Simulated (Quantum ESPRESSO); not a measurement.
Several settings converged on PbI2 (P3m1, 3 atoms in the cell)

```
CELL_PARAMETERS angstrom
      2.29140    -3.96882     0.00000
      2.29140     3.96882     0.00000
      0.00000     0.00000     7.01490
ATOMIC_POSITIONS crystal
  Pb 0.00000 0.00000 0.00713
  I  0.33333 0.66667 0.26800
  I  0.66667 0.33333 0.73200
```

Base method: PBE, GBRV 1.5 ultrasoft (PBE) pseudopotentials (plane waves; Quantum ESPRESSO).

Base settings: ecutwfc = 40 Ry; ecutrho = 200 Ry; occupations = smearing; smearing = fd; degauss = 0.000734986 Ry; potentials = {Pb: pb_pbe_v1.uspp.F.UPF, I: i_pbe_v1.uspp.F.UPF}; K_POINTS = automatic 2 2 2 0 0 0; conv_thr = 1e-10 Ry.

The count of work is k-points × plane waves × bands × iterations; it is no time. Core times come from one kind of shared machine, to one figure; runs under 30 s give none.

**The plane-wave cutoff**

Moved along: ecutrho.

The second cell is the first with its lattice scaled by 0.98.

The mesh stays at the base's, so the ladder's end is converged at best in this setting alone.

Only quantities that move along the ladder and can be compared are tabulated; the gap is left out on so coarse a mesh.

```csv
ecutwfc,free energy less the last step's (meV/atom),energy of the compressed cell less the first (meV/atom),pressure (GPa),largest difference of a force vector from the last step's (eV/Å),count of work / last,core time / last (rough)
14 Ry,3575.28,17.07,-57.38,0.152,0.056,–
18 Ry,473.27,69.29,-9.34,0.028,0.081,–
22 Ry,38.52,47.48,0.20,0.005,0.11,–
28 Ry,-3.86,46.12,1.98,0.034,0.16,–
36 Ry,2.87,44.90,1.87,0.001,0.23,–
40 Ry,3.23,44.86,1.85,0.001,0.27,–
48 Ry,1.92,44.89,1.83,0.000,0.36,0.5
60 Ry,1.81,44.84,1.84,0.000,0.50,0.4
96 Ry,0.00,44.84,1.84,0.000,1.0,1
```

Coarsest ecutwfc that holds the forces within 0.02 eV/Å of the last step, with all finer ones: 36 Ry, at 0.23 of the last step's count of work; the step before is off by 0.034 eV/Å.

Coarsest ecutwfc that holds the energy of the compressed cell less the first within 1 meV/atom of the last step, with all finer ones: 36 Ry, at 0.23 of the last step's count of work; the step before is off by 1.3 meV/atom.

Coarsest ecutwfc that holds the free energy within 5 meV/atom of the last step, with all finer ones: 28 Ry, at 0.16 of the last step's count of work; the step before is off by 39 meV/atom.

Two neighbours can agree and both be off: 36 Ry and 40 Ry differ by 0.36 meV/atom in the free energy, yet lie about 3.2 meV/atom from the last step.

At the lowest cutoff the pressure lies 59.2 GPa under the last step's, the usual sign of Pulay stress in an incomplete plane-wave basis.

**The cutoff for other potential files**

Level: DFT, PBE, plane waves, PSlibrary PAW (PBE) pseudopotentials.

In this ladder: pseudopotentials = {Pb: Pb.pbe-dn-kjpaw_psl.1.0.0.UPF, I: I.pbe-n-kjpaw_psl.1.0.0.UPF}. Moved along: ecutrho.

The second cell is the first with its lattice scaled by 0.98.

The mesh stays at the base's, so the ladder's end is converged at best in this setting alone.

Only quantities that move along the ladder and can be compared are tabulated; the gap is left out on so coarse a mesh.

```tsv
ecutwfc	free energy less the last step's (meV/atom)	energy of the compressed cell less the first (meV/atom)	pressure (GPa)	largest difference of a force vector from the last step's (eV/Å)	count of work / last	core time / last (rough)
25 Ry	9215.07	-122.78	-147.20	0.098	0.12	–
30 Ry	2423.84	-37.48	-50.91	0.021	0.14	0.5
38 Ry	188.40	40.58	-3.95	0.001	0.23	0.3
47 Ry	42.67	46.07	1.90	0.001	0.31	0.7
55 Ry	34.86	46.32	1.61	0.000	0.39	0.5
82 Ry	3.42	45.97	1.91	0.000	0.64	1
110 Ry	0.00	45.97	1.90	0.000	1.0	1
```

Coarsest ecutwfc that holds the forces within 0.005 eV/Å of the last step, with all finer ones: 38 Ry, at 0.23 of the last step's count of work; the step before is off by 0.021 eV/Å.

Coarsest ecutwfc that holds the energy of the compressed cell less the first within 0.2 meV/atom of the last step, with all finer ones: 82 Ry; the step before is off by 0.34 meV/atom.

Coarsest ecutwfc that holds the pressure within 0.5 GPa of the last step, with all finer ones: 47 Ry, at 0.31 of the last step's count of work; the step before is off by 5.8 GPa.

At the lowest cutoff the pressure lies 149 GPa under the last step's, the usual sign of Pulay stress in an incomplete plane-wave basis.

**The relaxed cell against the cutoff**

On PbI2 (P-3m1, 3 atoms in the cell): atoms on their sites.

In this ladder: calculation = vc-relax; tprnfor = default; tstress = default. Moved along: ecutrho.

The mesh stays at the base's, so the ladder's end is converged at best in this setting alone.

Only quantities that move along the ladder and can be compared are tabulated; the gap is left out on so coarse a mesh.

| ecutwfc | relaxed volume (Å³/atom) | relaxation steps | core time / last (rough) |
|---|---|---|---|
| 20 Ry | 40.434 | 9 | 0.04 |
| 24 Ry | 45.641 | 14 | 0.1 |
| 28 Ry | 50.419 | 20 | 0.1 |
| 40 Ry | 60.233 | 24 | 0.5 |
| 60 Ry | 53.580 | 22 | 0.7 |
| 80 Ry | 53.061 | 22 | 1 |

Coarsest ecutwfc that holds the relaxed volume within 0.265 Å³/atom: not settled: the last two steps still differ by 0.52 Å³/atom, over half the tolerance, so the ladder does not show it.

At the lowest cutoff the cell relaxes to a volume 24 % smaller than at the highest.

PbI2 is layered, and PBE without a dispersion correction binds its layers only weakly, so the volume is soft. A variable-cell run also keeps the plane waves of its starting cell, which lowers the effective cutoff as the cell expands. The 60.233 Å³/atom at 40 Ry is thus no converged volume, although the pressure of the fixed cell is settled at that cutoff. None of these volumes should be taken for that of real PbI2.

On the base run: the starting cell has typed, rounded lattice constants, without a prior relaxation at this level. Its lattice was rescaled by up to half a per cent. One atom was moved a little off its site on purpose.
